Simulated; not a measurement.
**Zr on the B site + N vacancy (Zr_B+V_N) in zinc-blende BN**

These are PBE, PAW (plane waves to 420 eV) values and carry that method's errors. The supercell holds 64 host sites (2×2×2 repeats of a cell of 8 atoms), with a 2×2×2 shifted k-point sampling for the final energies. Sites at the start: the B site; N 1.57 Å away. Finite-size correction: monopole term and site-potential alignment. Dielectric constants: PBE linear response of the host. Host gap at this level: 4.46 eV. These values are not converged in cell size to better than tenths of an eV. Levels are measured in PBE's own, too narrow, gap. Spin–orbit coupling is left out. Each state is the lowest found from its start.

Formation energies E_f are given with the Fermi level at the valence-band maximum. Chemical conditions: B-rich (Δμ(B) = 0.00 eV, Δμ(N) = -2.35 eV, Δμ(Zr) = -3.06 eV, bounded by ZrB2 (P6/mmm); only phases computed here count, gases as isolated molecules at 0 K); N-rich (Δμ(B) = -2.35 eV, Δμ(N) = 0.00 eV, Δμ(Zr) = -3.46 eV, bounded by rock-salt ZrN; only phases computed here count, gases as isolated molecules at 0 K). Reference phases: B: alpha boron, N: N2 molecule in a box, Zr: hcp Zr.

The name describes the start; the neighbours show where the atoms ended.

Charges with a result: +2, +1, 0, −1. Others weren't obtained, and one of them could lie lower, also by skipping a charge.

```
charge         moment (μB)  largest move off a lattice site (Å)  neighbours of the last Zr atom of the defect at the end (Å)  image correction with alignment (eV)  E_f, B-rich (eV)  E_f, N-rich (eV)
------  ------------------  -----------------------------------  -----------------------------------------------------------  ------------------------------------  ----------------  ----------------
+2      not spin-polarised                                 0.44               N 1.98, N 1.98, N 1.98, B 2.42, B 2.42, B 2.42                                  2.23              8.06              8.47
+1                     1.0                                 0.56                               N 1.97, N 1.97, N 2.12, B 2.23                                  0.79              9.52              9.93
0†      not spin-polarised                                 0.66                               N 2.00, N 2.00, B 2.10, N 2.19                                  0.00             11.68             12.08
−1†                    1.0                                 0.74                                       N 2.04, N 2.04, B 2.06                                 -0.13                 –                 –
```

† Not settled in this cell, so no level is given: charge 0: no spin-polarised start tried; charge −1: a large or scattered potential alignment.

Transition levels above the valence-band maximum: ε(+2/+1) = 1.46 eV. With a charge missing or unsettled, these needn't be thermodynamic levels.

Flagged in the runs: a doubtful potential alignment, a strain field that reaches the edge of the cell.

All states together cost about 18 core-minutes (a rough figure).
